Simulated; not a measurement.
Na2S: strain along the normal

Na2S (antifluorite, Fm-3m, 23.611 Å³/atom at rest) under an equal strain ε in the (001) plane with the normal axis free, as in a coherent film. PBE in a plane-wave DFT program (PAW, default set), 420 eV, 9×9×9 Γ-centred mesh, Fermi-Dirac smearing 0.05 eV; ions are relaxed within the symmetry of each cell.

Here s stands for strain and y for normal strain.

| strain (%) | normal strain (%) |
|---|---|
| -3.00 | ? |
| -1.50 | 0.89 |
| -1.00 | 0.59 |
| -0.50 | 0.28 |
| 0.00 | 0.00 |
| 0.50 | -0.27 |
| 1.00 | -0.53 |
| 1.50 | -0.82 |

Taking a straight line for y over the 7 complete rows: Means: s 0, y 0.020. About the means, the sum of products is -3.9600 and the sum of squares of s is 7.0000; the slope is their ratio. Least squares gives y = 0.020 - 0.5657·s. Residuals (row less fit): 0.021, 0.004, -0.023, -0.020, -0.007, 0.016, 0.009; standard error 0.019 (degrees of freedom: 5). The slope, -0.57 ± 0.01, is the elastic response of the normal axis, −2C12/C11 for this plane.

What does the fit predict for y at s = -3.00, and how far is the calculated value from it?

y = 0.020 - 0.5657 × (-3.0) = 1.717%. The calculation gives 1.82%, 0.103% above the prediction (3.9 % of the range of y in the table). The row lies outside the fitted rows, so this is an extrapolation. From the scatter of the fitted rows alone, a prediction at this place has a standard error of 0.029%, so the miss is 3.6 times that.

One order more, fitted to all 13 runs of the series, follows each within 0.02, so the miss is the next term of a smooth law. Rows are the converged runs of the series near zero and its far end; series whose fitted rows scatter by over a few per cent of the range, as at a crossing or softening among them, aren't shown in this form. Most that stay on the fit to the last digits aren't either.
